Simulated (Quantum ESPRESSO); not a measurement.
**A self-consistent single point of LaC₂ (I4/mmm, 3 atoms in the cell) with Quantum ESPRESSO**

Level of theory: PBEsol, GBRV 1.5 ultrasoft (PBESOL) pseudopotentials (plane waves; Quantum ESPRESSO).

The input file:

```fortran
&control
    calculation = 'scf',
    prefix = 'LaC2',
    outdir = './work',
    pseudo_dir = './',
    tprnfor = .true.,
    tstress = .true.,
/
&system
    ibrav = 0,
    nat = 3,
    ntyp = 2,
    ecutwfc = 40,
    ecutrho = 200,
    occupations = 'smearing',
    smearing = 'fd',
    degauss = 0.0073499,
/
&electrons
    conv_thr = 1.0e-11,
    mixing_beta = 0.7,
/
ATOMIC_SPECIES
La   138.9055  la_pbesol_v1.uspp.F.UPF
C     12.0110  c_pbesol_v1.2.uspp.F.UPF
CELL_PARAMETERS bohr
  -3.736319250     3.736319250     6.213882481
   3.736319250    -3.736319250     6.213882481
   3.736319250     3.736319250    -6.213882481
ATOMIC_POSITIONS crystal
La    0.000000000    0.000000000    0.000000000
C     0.401860000    0.401860000    0.000000000
C     0.598140000    0.598140000    0.000000000
K_POINTS automatic
14 14 14  0 0 0
```

Output (repeated stretches shortened):

```
     Message from routine setup:
     using ibrav=0 with symmetry is DISCOURAGED, use correct ibrav instead
     G-vector sticks info
     --------------------
     sticks:   dense  smooth     PW     G-vecs:    dense   smooth      PW
     Sum        1049     841    295                16575    11861    2583

     bravais-lattice index     =            0
     lattice parameter (alat)  =       8.1567  a.u.
     unit-cell volume          =     346.9852 (a.u.)^3
     number of atoms/cell      =            3
     number of atomic types    =            2
     number of electrons       =        19.00
     number of Kohn-Sham states=           14
     kinetic-energy cutoff     =      40.0000  Ry
     charge density cutoff     =     200.0000  Ry
     scf convergence threshold =      1.0E-11
     mixing beta               =       0.7000
     number of iterations used =            8  plain     mixing
     Exchange-correlation= SLA  PW   PSX  PSC
                           (   1   4  10   8   0   0   0)

     crystal axes: (cart. coord. in units of alat)
               a(1) = (  -0.458065   0.458065   0.761809 )
               a(2) = (   0.458065  -0.458065   0.761809 )
               a(3) = (   0.458065   0.458065  -0.761809 )

     reciprocal axes: (cart. coord. in units 2 pi/alat)
               b(1) = (  0.000000  1.091548  0.656332 )
               b(2) = (  1.091548  0.000000  0.656332 )
               b(3) = (  1.091548  1.091548  0.000000 )

     ./la_pbesol_v1.uspp.F.UPF
     Pseudo is Ultrasoft + core correction, Zval = 11.0
     Using radial grid of  995 points,  8 beta functions with:
     Q(r) pseudized with  8 coefficients,  rinner =    1.700   1.700   1.700
                                                       1.700   1.700   1.700
                                                       1.700

     ./c_pbesol_v1.2.uspp.F.UPF
     Pseudo is Ultrasoft + core correction, Zval =  4.0
     Using radial grid of  721 points,  4 beta functions with:
     Q(r) pseudized with  8 coefficients,  rinner =    1.100   1.100   1.100

     atomic species   valence    mass     pseudopotential
     La               11.00   138.90550     La( 1.00)
     C                 4.00    12.01100     C ( 1.00)

     16 Sym. Ops., with inversion, found

   Cartesian axes

     site n.     atom                  positions (alat units)
         1        La     tau(   1) = (   0.0000000   0.0000000   0.0000000  )
         2        C      tau(   2) = (   0.0000000   0.0000000   0.6122812  )
         3        C      tau(   3) = (   0.0000000   0.0000000   0.9113369  )

     number of k points=   244  Fermi-Dirac smearing, width (Ry)=  0.0073

     Number of k-points >= 100: set verbosity='high' to print them.

     Dense  grid:    16575 G-vectors     FFT dimensions: (  40,  40,  40)

     Smooth grid:    11861 G-vectors     FFT dimensions: (  36,  36,  36)

     Initial potential from superposition of free atoms

     starting charge      18.9705, renormalised to      19.0000

     negative rho (up, down):  7.661E-02 0.000E+00

     Self-consistent Calculation

     iteration #  1     ecut=    40.00 Ry     beta= 0.70
     Davidson diagonalization with overlap
     ethr =  1.00E-02,  avg # of iterations =  2.0

     negative rho (up, down):  7.174E-02 0.000E+00

     total energy              =    -124.92766357 Ry
     estimated scf accuracy    <       0.56822513 Ry

     iteration #  2     ecut=    40.00 Ry     beta= 0.70
     Davidson diagonalization with overlap
     ethr =  2.99E-03,  avg # of iterations =  4.5

     negative rho (up, down):  5.063E-02 0.000E+00

     total energy              =    -125.03714656 Ry
     estimated scf accuracy    <       0.55187798 Ry

     iteration #  3     ecut=    40.00 Ry     beta= 0.70
     Davidson diagonalization with overlap
     ethr =  2.90E-03,  avg # of iterations =  3.2

     negative rho (up, down):  5.330E-02 0.000E+00

     total energy              =    -125.15737942 Ry
     estimated scf accuracy    <       0.00407228 Ry

   [... 12 blocks of this kind left out ...]

     iteration # 16     ecut=    40.00 Ry     beta= 0.70
     Davidson diagonalization with overlap
     ethr =  2.39E-13,  avg # of iterations =  2.3

     negative rho (up, down):  5.719E-02 0.000E+00

     total energy              =    -125.16474994 Ry
     estimated scf accuracy    <          3.1E-11 Ry

     iteration # 17     ecut=    40.00 Ry     beta= 0.70
     Davidson diagonalization with overlap
     ethr =  1.64E-13,  avg # of iterations =  3.1

     negative rho (up, down):  5.719E-02 0.000E+00

     End of self-consistent calculation

     Number of k-points >= 100: set verbosity='high' to print the bands.

     the Fermi energy is    10.3728 ev

!    total energy              =    -125.16474994 Ry
     estimated scf accuracy    <          1.3E-12 Ry
     smearing contrib. (-TS)   =      -0.00244835 Ry
     internal energy E=F+TS    =    -125.16230159 Ry

     The total energy is F=E-TS. E is the sum of the following terms:
     one-electron contribution =      -2.19265377 Ry
     hartree contribution      =      10.77841062 Ry
     xc contribution           =     -55.90172059 Ry
     ewald contribution        =     -77.84633785 Ry

     convergence has been achieved in  17 iterations

     negative rho (up, down):  5.719E-02 0.000E+00

     Forces acting on atoms (cartesian axes, Ry/au):

     atom    1 type  1   force =    -0.00000000   -0.00000000    0.00000000
     atom    2 type  2   force =     0.00000000    0.00000000   -0.01820173
     atom    3 type  2   force =     0.00000000    0.00000000    0.01820173

     Total force =     0.025741     Total SCF correction =     0.000001

     negative rho (up, down):  5.719E-02 0.000E+00
          total   stress  (Ry/bohr**3)                   (kbar)     P=      -29.23
  -0.00024482  -0.00000000  -0.00000000          -36.01       -0.00       -0.00
  -0.00000000  -0.00024482  -0.00000000           -0.00      -36.01       -0.00
  -0.00000000   0.00000000  -0.00010648           -0.00        0.00      -15.66

   JOB DONE.
```

The run converged in 17 iterations.

The starting cell comes from a database of computed structures (which also holds hypothetical and non-ambient phases and stackings), without a prior relaxation at this level. Its lattice was rescaled by a random factor within 2.5 % of one.

Cost on one core of a shared machine: roughly 3 min.
